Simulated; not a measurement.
Consider PbSe in the rock salt structure (space group Fm-3m, No. 225; a = 6.178 Å). Axes: x, y, z lie along the cube axes.

Computed with r2SCAN (plane waves to 500 eV, PAW, spin-orbit coupling left out), earlier PAW set.

Before the change:

- Band gap = 0.67 eV
- Shortest interatomic distance = 3.089 Å
- Smallest direct gap = 0.67 eV

Modification: compressive biaxial strain of 0.55 % in the plane normal to [111], as in epitaxy on a mismatched substrate; the out-of-plane cell vector and the atoms relax.

Task: Predict the new band gap, shortest interatomic distance and smallest direct gap.

Result: The band gap drops by 0.087 eV, from 0.67 eV to 0.59 eV; the shortest interatomic distance drops by 0.006 Å (3.089 Å → 3.083 Å); the smallest direct gap drops by 0.02 eV, from 0.67 eV to 0.65 eV.

Spin-orbit coupling, missing from the scalar runs, strongly narrows the gap of PbSe, so the gaps given here lie well above the measured one. Gaps are Kohn–Sham eigenvalue differences. Stability against distortions was not tested.

The program is an electronic-structure code.
